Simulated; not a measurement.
Unnamed-code run on K₃I₂Br (P-3m1, 6 atoms in the cell): self-consistent single point.

Level of theory: LDA (PW92), PAW files made with PBE (plane waves; the unnamed code).

```
CELL_PARAMETERS angstrom
      4.89887     0.00000     0.00000
     -2.44943     4.24255     0.00000
      0.00000     0.00000    12.04285
ATOMIC_POSITIONS crystal
  K  0.00000 0.00000 0.50000
  K  0.33333 0.66667 0.15133
  K  0.66667 0.33333 0.84867
  I  0.33333 0.66667 0.67383
  I  0.66667 0.33333 0.32617
  Br 0.00000 0.00000 0.00000
```

Reference input (self-consistent single point, DFT, PBEsol, plane waves, PAW files made with PBE): kpoints.mp_grid.grid = 5 5 2; hamiltonian.xc = pbesol; hamiltonian.pseudopotentials = {kind: paw} (the program's default PAW files); scf.occupations.method = fixed. This run's input differs from it in these lines:

Unnamed-code input:
```diff
@@ -16,3 +16,3 @@
 hamiltonian:
-  xc: pbesol
+  xc: lda
   pseudopotentials: { paw: { folder: ./paw }, kind: paw }
```

The program printed (abridged):

```
SCF iter   1: F=—  HF=-21907.230062 eV  |F-HF|=—  |Δ(HF+E_count)|=         —  Δρ=4.02e-2  dr2=7.91e0  ethr=3.10e-3  ⟨swp⟩=5.6  Hψ=1406  notcnv=0  defer=42
all-band conjugate gradients solve this SCF's bands
preconditioner: auto → Resta (q_TF=auto, 2.196 Å⁻¹)
SCF iter   2: F=—  HF=-21904.286735 eV  |F-HF|=—  |Δ(HF+E_count)|=    2.94e0  Δρ=1.31e-2  dr2=1.06e0  ethr=3.10e-3  ⟨swp⟩=3.7  Hψ=947  notcnv=0  defer=43
   [... lines left out ...]
SCF iter   5: F=—  HF=-21903.827684 eV  |F-HF|=—  |Δ(HF+E_count)|=   8.36e-4  Δρ=3.00e-4  dr2=3.22e-4  ethr=8.65e-6  ⟨swp⟩=2.9  Hψ=765  notcnv=0  defer=50
SCF iter   6: F=—  HF=-21903.828004 eV  |F-HF|=—  |Δ(HF+E_count)|=   3.20e-4  Δρ=8.19e-5  dr2=2.18e-5  ethr=4.74e-7  ⟨swp⟩=2.0  Hψ=527  notcnv=0  defer=49
SCF iter   7: F=—  HF=-21903.828061 eV  |F-HF|=—  |Δ(HF+E_count)|=   5.69e-5  Δρ=2.05e-5  dr2=1.55e-6  ethr=3.21e-8  ⟨swp⟩=2.0  Hψ=750  notcnv=0  defer=48
SCF iter   8: F=-21903.828062 eV  HF=-21903.828062 eV  |F-HF|=8.59e-8  |Δ(HF+E_count)|=   6.82e-7  Δρ=5.07e-6  dr2=7.89e-8  ethr=1.47e-10  ⟨swp⟩=19.9  Hψ=3444  notcnv=0
SCF 1 converged in 8 iterations: F = -21903.828062 eV  dr2 = 7.89e-8
Free energy (F): -21903.828062 eV
Internal energy: -21903.828062 eV  (E = F + TS)
E sigma→0 (E₀):  -21903.828062 eV
Fermi energy:    1.813829 eV
--- Forces (eV/Å), atoms counted from 1 ---
  atom   1  K      0.00000000     0.00000000     0.00000000
  atom   2  K      0.00000000     0.00000000     0.01538163
  atom   3  K     -0.00000000    -0.00000000    -0.01538163
  atom   4  I      0.00000000    -0.00000000     0.01525037
  atom   5  I     -0.00000000     0.00000000    -0.01525037
  atom   6  Br     0.00000000     0.00000000     0.00000000
--- Stress (GPa, compression-positive) ---
       -1.520949       0.000000      -0.000000
        0.000000      -1.520949      -0.000000
       -0.000000       0.000000      -1.522780
  P = ⅓ Tr σ = -1.5216 GPa (-15.216 kbar)
  The stress holds the Pulay correction. Without it, at fixed plane waves, as pw.x and ABINIT print it: P = -1.5334 GPa
```

The run converged in 8 iterations. Against the reference run the pressure goes from -0.43 to -1.52 GPa, the largest force moves little (0.017 to 0.015 eV/Å) and the gap on the mesh goes from 3.702 to 3.467 eV.

The starting cell comes from a database of computed structures (which also holds hypothetical and non-ambient phases and stackings), without a prior relaxation at this level. Spin-orbit coupling is off. The unnamed code's pressure includes its estimate of the finite-basis (Pulay) stress.
